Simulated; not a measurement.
For WTe2 (P-3m1, No. 164, 12 atoms in the cell: a slab of four WTe2 layers with a wide vacuum between its periodic images, not a bulk crystal; start mp-1028586; a measured phase of this formula has another space group), LDA (plane waves, PAW) gives:

| Property | Value |
|---|---|
| lattice parameter a | 3.474 Å |
| cohesive energy | 5.67 eV/atom |
| band gap | 0.85 eV |

Q: What does PBEsol (PAW) give for the same quantities?

A: 
- lattice constant a: 3.496 Å (increases by 0.6 %)
- cohesive energy: 5.02 eV/atom (shrinks by 0.65 eV/atom)
- band gap: 0.86 eV (is nearly the same)

Changes are worked out from the printed values.

Unless a cell is named, each level is at its own relaxed cell.

Levels without +SOC leave out spin–orbit coupling, which shifts energies and cells of such heavy elements.

Levels without +SOC have no spin–orbit coupling; where heavier elements are present it shifts gaps, mostly down, and can invert bands. Density-functional gaps are differences of (generalised) Kohn–Sham levels.

Caveats: the relaxation could not lower the start's symmetry, so the cell can be a saddle point above a distorted one (LDA, PBEsol). The program's density-functional and Hartree–Fock values are scalar-relativistic unless marked +SOC, with PAW data made under PBE.

A start named mp-… is a Materials Project structure, which need not be a measured phase.
